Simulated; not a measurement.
Candidates (primitive cells; geometry: cell and atoms relaxed with PBEsol):
A. Zn (P6_3/mmc), a = 2.5718 Å, b = 2.5718 Å, c = 5.0482 Å, α = 90.00°, β = 90.00°, γ = 120.00°
B. Ru (P6_3/mmc), a = b = 2.6881 Å, c = 4.2554 Å, α = β = 90.00°, γ = 120.00°
C. Lu (P6_3/mmc), a = b = 3.444 Å, c = 5.347 Å, α = β = 90.00°, γ = 120.00°

Put the candidates in order of density of states at the Fermi level per atom, highest first, for PBEsol, rigid bands.

C (1.54 states/eV), B (0.78 states/eV), A (0.20 states/eV)

Metals at this level; values at 300 K, both spins, means over directions. As a rough test of the mesh, the Fermi surface's area from every second k point differs by up to 7 %. Spin-orbit coupling is left out. Zn's cell isn't fully relaxed: on this mesh it is still under a stress of about 2.3 GPa along c, which pulls towards a shorter c and a longer a, so its value is rough.

The missing spin-orbit coupling matters most for Lu (P6_3/mmc).
